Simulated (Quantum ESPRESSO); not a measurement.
Density of states of SnSe (P4/nmm, 4 atoms in the cell): flat double layers cut as from rock salt, with a wide empty gap between them along c, not the orthorhombic Pnma phase that is stable at ambient conditions.

```yaml
crystal:
  lattice:
    - [4.28533, 0.00000, 0.00000]
    - [0.00000, 4.28533, 0.00000]
    - [0.00000, 0.00000, 10.99069]
  atoms:
    - { symbol: Sn, position: [0.50000, 0.00000, 0.37223] }
    - { symbol: Sn, position: [0.00000, 0.50000, 0.62777] }
    - { symbol: Se, position: [0.50000, 0.00000, 0.61604] }
    - { symbol: Se, position: [0.00000, 0.50000, 0.38396] }
```

Computed with PBEsol, GBRV 1.5 ultrasoft (PBESOL) pseudopotentials (plane waves; Quantum ESPRESSO 7.5).

SCF settings: ecutwfc = 40 Ry; ecutrho = 200 Ry; occupations = smearing; smearing = gauss; degauss = 0.0036749 Ry; potentials = {Sn: sn_pbesol_v1.4.uspp.F.UPF, Se: se_pbesol_v1.uspp.F.UPF}; K_POINTS = automatic 5 5 2 0 0 0; conv_thr = 1e-10 Ry. Keys of the DOS step: nscf.calculation = nscf; nscf.occupations = tetrahedra_opt; nscf.nbnd = 28; nscf.startingwfc = random; nscf.diago_thr_init = 1e-06; nscf.diagonalization = cg; nscf.K_POINTS = automatic 8 8 3 0 0 0; dos.x.fildos = dos.dat; dos.x.Emin = -15 eV; dos.x.Emax = 30 eV; dos.x.DeltaE = 0.05 eV; dos.x.ngauss = 1; dos.x.degauss = 0.02 Ry.

The starting cell comes from a database of computed structures (which also holds hypothetical and non-ambient phases and stackings), without a prior relaxation at this level.

Total DOS (both spins), as means of the tabulated values in each energy bin; the zero is the program's Fermi level or highest filled level, and the curve is cut to this window:

```
E (eV) | states/eV/cell
    -7.75 | ####### 1.07
    -7.25 | ###################### 3.50
    -6.75 | ############### 2.45
    -6.25 | #### 0.57
    -5.75 | ### 0.46
    -5.25 | ## 0.38
    -4.75 | ###### 0.97
    -4.25 | ##### 0.78
    -3.75 | ################# 2.68
    -3.25 | ######################### 3.94
    -2.75 | ################ 2.47
    -2.25 | ############################## 4.75
    -1.75 | ############## 2.22
    -1.25 | ############ 1.81
    -0.75 | ################### 2.95
    -0.25 | # 0.22
     0.25 |  -0.02
     0.75 | #### 0.67
     1.25 | ##################### 3.34
     1.75 | ############# 2.10
     2.25 | #################### 3.21
```

The gap on the 8 8 3 mesh of the DOS step is 0.97 eV. The slightly negative value inside it is an artefact of the Methfessel-Paxton broadening (ngauss = 1, degauss = 0.02 Ry), which also smears the band edges into the gap.
